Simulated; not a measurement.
A stack in vacuum: TiSe2 (1×1) on PtS2 (1×1), started at antiparallel, shifted by (1/3,2/3) (PtS2 octahedral (1T); TiSe2 octahedral (1T); facing atoms over hollows or bridges; layers strained to one cell).

Computed with PBE+D3(BJ) (plane waves to 420 eV, PAW). Scalar-relativistic, without spin–orbit coupling; the runs are not spin-polarised. Its k-point mesh 15×15×1, Fermi–Dirac width 0.05 eV. A dipole correction is on.

Task: Predict its spacing, binding and band alignment.

Result: 
| Property | Value |
|---|---|
| gap between facing atomic planes | 2.83 Å |
| step of the vacuum level across the stack (top less bottom) | -0.18 eV |
| in-plane strain of TiSe2 against the same sheet relaxed alone | +1.7 % |
| interaction energy of the frozen layers | -28.6 meV/Å² |
| interaction energy without the D3 term at this geometry | +5.7 meV/Å² |
| work functions of the lower and upper faces | 5.55 and 5.37 eV |
| electron and hole barriers of PtS2, by shifting the isolated sheet's edges rigidly with the potential inside it | 1.03 and 0.83 eV |
| work function of TiSe2 alone, frozen as in the stack, on the face that meets PtS2 | 5.33 eV |
| electron barrier by the Schottky–Mott rule, from the layers frozen as in the stack | 0.84 eV |
